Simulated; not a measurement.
Al on the Hf site + O vacancy (Al_Hf+V_O) in monoclinic HfO2 (start: the Hf site; O(1) 2.05 Å away; 96-site cell, 2×2×2 shifted sampling). Computed with PBE, PAW (plane waves to 420 eV). Total energies of the localised charge states, counted from that of charge +1, and their image corrections (point charge with alignment); the host's valence-band maximum lies at 13.691 eV on the cells' energy zero and its gap is 4.04 eV.

```
charge         moment (μB)  E − E(first) (eV)  correction (eV)
------  ------------------  -----------------  ---------------
+1      not spin-polarised              0.000           -0.295
0                      1.0             16.576            0.000
```

Question: Derive the transition levels above the valence-band maximum and say which of them are thermodynamic.

Answer: A level is the Fermi energy at which two charges have equal formation energy: ε(q/q′) = [E(q′) + corr(q′) − E(q) − corr(q)] / (q − q′) − E_VBM.
ε(+1/0) = [(16.576 + 0.000) − (0.000 + -0.295)] / 1 − 13.691 = 3.18 eV
Thermodynamic levels at least 0.1 eV inside the gap: (+1/0) at 3.18 eV. They hold to tenths of an eV in this cell. Charges with a result: +1, 0. Others weren't obtained, and one of them could lie lower, also by skipping a charge. The geometries come from one start. Flagged in the runs: a host whose relaxation on this sampling wasn't shown to rest, a strain field that reaches the edge of the cell.
